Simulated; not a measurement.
# ZnO: x(S) = 0.333, 12 atoms, P3m1

Base system: ZnO in the wurtzite structure (space group P6_3mc, No. 186; a = 3.2352 Å, c = 5.2114 Å).

The other end (x = 1) is ZnS in the wurtzite structure (space group P6_3mc, No. 186): 19.59 Å³/atom, gap 2.78 eV.

The change: S replaces 33.3 % of the O, ordered in a cell of 12 atoms (starting symmetry P3m1) and fully relaxed.

Method: r2SCAN, spin-orbit coupling left out. k-mesh 11×11×2 (Γ-centred); smearing 0.05 eV (Fermi–Dirac), for the changed cell.

```csv
quantity,base,changed,shift
volume per atom,11.81 Å³,14.14 Å³,+2.33 Å³
density,5.72 g/cm³,5.10 g/cm³,-0.628 g/cm³
band gap,1.24 eV,zero,–
mixing energy (to 0.01 eV only: unlike meshes or grids),–,+0.12 eV/atom,–
deviation of the volume from the linear (Vegard-type) interpolation,–,-1.8 %,–
mean first-shell distances,–,"O–Zn 2.028 Å (end compound: three at 1.970 Å, one at 1.978 Å), S–Zn 2.254 Å (end compound 2.334 Å)",–
```

Final structure:

```
CELL_PARAMETERS angstrom
      3.44211     0.00000     0.00000
     -1.72106     2.98096     0.00000
      0.00000     0.00000    16.53495
ATOMIC_POSITIONS crystal
  Zn 0.33333 0.66667 0.96407
  Zn 0.33333 0.66667 0.66583
  Zn 0.33333 0.66667 0.36779
  Zn 0.66667 0.33333 0.81411
  Zn 0.66667 0.33333 0.51726
  Zn 0.66667 0.33333 0.16715
  O  0.33333 0.66667 0.78491
  O  0.33333 0.66667 0.48690
  S  0.33333 0.66667 0.10570
  O  0.66667 0.33333 0.93323
  O  0.66667 0.33333 0.63619
  S  0.66667 0.33333 0.30644
```

Each cell is one ordered arrangement of few atoms, which overstates ordering effects compared with a random alloy. Stability against distortions was not tested. The final runs are not spin-polarised. A zero or small gap of Zn3SO2 can be the functional's error rather than a property of the material.
